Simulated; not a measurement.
Take FeRh in the CsCl type structure (space group Pm-3m, No. 221; a = 2.965 Å; ferromagnetic; relaxed with 0.1 eV smearing) as the base. Axes: x, y, z lie along the cube axes.

Computed with plane-wave PAW DFT at the PBEsol level (unnamed code 420 eV), spin-orbit coupling left out.

One thing is altered: an isotropic linear strain of −1.13 %; the atoms relax in the strained cell.

Task: Predict the stress tensor and what it implies for the stiffness.

Result: Stress of the strained cell less that of the base (GPa, compression positive):
```
    8.0     0.0     0.0
    0.0     8.0     0.0
    0.0     0.0     8.0
```

Then B = −ΔP/(ΔV/V₀) with ΔV/V₀ = -0.0335 gives secant stiffness values (nonlinear terms included at this strain): B ≈ 240 GPa.

As a check, the harmonic strain energy −½ V₀ Δσ:ε is 11 meV/atom; the computed energy rise is 11 meV/atom.

The magnetic state is the one reached from the starting moments; the real material's order can differ, and small cells can't hold many antiferromagnetic ones. Whether these cells are dynamically stable was not tested.
